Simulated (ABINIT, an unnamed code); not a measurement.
An unnamed-code input for a self-consistent single point of SrB6 (Pm-3m, 7 atoms in the cell) (DFT, LDA (PW92), plane waves, PAW files made with PBE):

Unnamed-code input:
```yaml
# SrB6
crystal:
  lattice:
    - [4.190210, 0.000000, 0.000000]
    - [0.000000, 4.190210, 0.000000]
    - [0.000000, 0.000000, 4.190210]
  atoms:
    - { symbol: Sr, position: [0.000000, 0.000000, 0.000000] }
    - { symbol: B, position: [0.203140, 0.500000, 0.500000] }
    - { symbol: B, position: [0.796860, 0.500000, 0.500000] }
    - { symbol: B, position: [0.500000, 0.203140, 0.500000] }
    - { symbol: B, position: [0.500000, 0.796860, 0.500000] }
    - { symbol: B, position: [0.500000, 0.500000, 0.203140] }
    - { symbol: B, position: [0.500000, 0.500000, 0.796860] }
basis:
  ecutwfc: 420.0
kpoints:
  mp_grid: { grid: [5, 5, 5] }
hamiltonian:
  xc: lda
  pseudopotentials: { paw: { folder: ./paw }, kind: paw }
scf:
  occupations: { method: fermi_dirac, width: 0.05 }
output:
  forces: true
  eigenvalues: true
  stress: true
```

Q: Give the ABINIT input for the same structure, mesh, smearing and functional.

A: One input that does it (others would too):

```
# SrB6, JTH v2.0 LDA PAW
pp_dirpath "./"
pseudos "Sr.LDA_PW-JTH.xml, B.LDA_PW-JTH.xml"
acell 4.1902100000 4.1902100000 4.1902100000 Angstrom
rprim
         1.0000000000    0.0000000000    0.0000000000
         0.0000000000    1.0000000000    0.0000000000
         0.0000000000    0.0000000000    1.0000000000
natom 7
ntypat 2
znucl 38 5
typat 1 2 2 2 2 2 2
xred
         0.0000000000    0.0000000000    0.0000000000
         0.2031400000    0.5000000000    0.5000000000
         0.7968600000    0.5000000000    0.5000000000
         0.5000000000    0.2031400000    0.5000000000
         0.5000000000    0.7968600000    0.5000000000
         0.5000000000    0.5000000000    0.2031400000
         0.5000000000    0.5000000000    0.7968600000
ecut 40 Ry
pawecutdg 80 Ry
pawovlp -1
pawxcdev 0
ixc 7
occopt 3
tsmear 0.05 eV
nband 19
kptopt 1
ngkpt 5 5 5
nshiftk 1
shiftk 0 0 0
nstep 100
tolvrs 1.0e-10
prtwf 0
prtden 0
```

Basis settings and potentials, where a program has them, do not carry over. This input uses DFT, LDA (PW92), plane waves, PAW (JTH v2.0 LDA PAW). LDA parametrisations can differ slightly between programs.

The starting cell comes from a database of computed structures (which also holds hypothetical and non-ambient phases and stackings), without a prior relaxation at this level.
